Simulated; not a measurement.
Starting structure for the (111)A surface of zinc-blende GaAs, Ga-terminated, 2x2 with 3 NH2 on 4 top atoms (bottom of the slab: 3 H on 4 bottom sites).

```xyz
44
Lattice="8.1256 0.0000 0.0000 -4.0628 7.0370 0.0000 0.0000 0.0000 31.0000" Properties=species:S:1:pos:R:3 pbc="T T T"
As     0.0000     0.0000     9.6345
As     4.0628     0.0000     9.6345
As    -2.0314     3.5185     9.6345
As     2.0314     3.5185     9.6345
Ga     2.0314     1.1728    10.4638
Ga     6.0942     1.1728    10.4638
Ga     0.0000     4.6913    10.4638
Ga     4.0628     4.6913    10.4638
As     2.0314     1.1728    12.9517
As     6.0942     1.1728    12.9517
As     0.0000     4.6913    12.9517
As     4.0628     4.6913    12.9517
Ga     0.0000     2.3457    13.7810
Ga     4.0628     2.3457    13.7810
Ga    -2.0314     5.8641    13.7810
Ga     2.0314     5.8641    13.7810
As     0.0000     2.3457    16.2690
As     4.0628     2.3457    16.2690
As    -2.0314     5.8641    16.2690
As     2.0314     5.8641    16.2690
Ga     0.0000     0.0000    17.0983
Ga     4.0628     0.0000    17.0983
Ga    -2.0314     3.5185    17.0983
Ga     2.0314     3.5185    17.0983
As     0.0000     0.0000    19.5862
As     4.0628     0.0000    19.5862
As    -2.0314     3.5185    19.5862
As     2.0314     3.5185    19.5862
Ga     2.0314     1.1728    20.4155
Ga     6.0942     1.1728    20.4155
Ga     0.0000     4.6913    20.4155
Ga     4.0628     4.6913    20.4155
H      0.0000     0.0000     8.0745
H      4.0628     0.0000     8.0745
H     -2.0314     3.5185     8.0745
N      2.0314     1.1728    22.3455
H      2.8514     1.1728    22.9255
H      1.2114     1.1728    22.9255
N      6.0942     1.1728    22.3455
H      6.9142     1.1728    22.9255
H      5.2742     1.1728    22.9255
N      0.0000     4.6913    22.3455
H      0.8200     4.6913    22.9255
H     -0.8200     4.6913    22.9255
```

All values below come from PBE (plane waves to 420 eV, PAW).

Slab: 44 atoms, 14.9 Å thick at the start with caps and adatoms; k 3x3x1, smearing 0.025 eV, dipole-corrected; 8 atoms held, the rest relaxed; no symmetry held; no spin, no spin-orbit, no U. Held atoms (counted from 1): 9, 10, 11, 12, 13, 14, 15, 16.

**Question.** Which atoms move most when this structure relaxes, how far, and what energy is gained?

**Answer.** the energy falls by 1.54 eV. It is one candidate, not shown to be the stable structure of the face. Moves over a fifth of the largest (Å, atoms counted from 1):

```
atom     Δx     Δy     Δz
----  -----  -----  -----
Ga32   0.00  -0.01  -0.53
H38    0.11   0.38  -0.15
H40   -0.11   0.37  -0.14
As4    0.00   0.00  -0.35
N42    0.00  -0.30   0.03
N39    0.03  -0.27   0.03
N36   -0.02  -0.27   0.03
H33   -0.03   0.02   0.21
H34    0.03   0.02   0.21
H35    0.00  -0.04   0.21
H43    0.00   0.16  -0.12
H44    0.01   0.16  -0.12
As2   -0.03  -0.02   0.17
Ga5    0.00   0.18   0.00
Ga7    0.16  -0.09   0.00
Ga8   -0.16  -0.09   0.00
As1    0.03  -0.02   0.17
As3    0.00   0.03   0.17
Ga30  -0.07  -0.11   0.09
Ga29   0.07  -0.11   0.09
H41   -0.04  -0.06  -0.09
H37    0.04  -0.05  -0.09
```

Path of the relaxation:

| step | E − E_final (eV) |
|---|---|
| 1 | 1.540 |
| 2 | 0.727 |
| 3 | 0.400 |
| 4 | 0.156 |
| 6 | 0.016 |
| 7 | 0.005 |
| 8 | 0.000 |
| 9 | 0.000 |
